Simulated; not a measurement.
The reference is TaC in the rock salt structure (space group Fm-3m, No. 225; a = 4.462 Å). Axes: x, y, z lie along the cube axes.

Level of theory: r2SCAN, no SOC.

Strains are applied to the cell and any free atomic positions relax.

One change was made to it. Results:

```csv
quantity,base,after
energy relative to the base (free energy F),0 meV/atom,+3.4 meV/atom
pressure,0.0 GPa,-5.6 GPa
```

Which of these changes matches the shifts?
A) isotropic strain +0.57 %
B) isotropic strain −0.48 %
C) uniaxial strain ε_zz = +0.70 %

A, isotropic strain +0.57 %. For comparison, the pressure in the other runs: isotropic strain −0.48 % gives 5.0 GPa; uniaxial strain ε_zz = +0.70 % gives -2.3 GPa.

Without a gap, meshes like the base's 18×18×18 leave anisotropic stresses uncertain by several tenths of a GPa, and small strain energies with them. Whether these cells are dynamically stable was not tested. The final runs are not spin-polarised. An odd electron count without spin: TaC.
